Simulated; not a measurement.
The parent structure is TaC in the rock salt structure (space group Fm-3m, No. 225; a = 4.4759 Å; relaxed with 0.1 eV smearing). Axes: x, y, z lie along the cube axes.

Level of theory: PBE, scalar-relativistic without spin-orbit coupling.

One change was made to it. Results:

The energy goes up by 0.223 eV/atom; the pressure goes from zero to -35.1 GPa; the band gap is still zero.

### Question
Which of these changes matches the shifts?
(A) isotropic strain +5.07 %
(B) 8 GPa uniaxial compression along x
(C) biaxial strain −3.51 %, plane normal [001]

### Answer
A, isotropic strain +5.07 %. The volume per atom goes up by 1.79 Å³ to 13.00 Å³, and the stretched cell tends to contract, hence the negative pressure. For comparison, the energy relative to the base in the other runs: biaxial strain −3.51 %, plane normal [001] gives +79 meV/atom; 8 GPa uniaxial compression along x gives +3.0 meV/atom.

Only the symmetry that the load breaks is released, and stability is untested. The cell may lie outside the range where this phase exists.
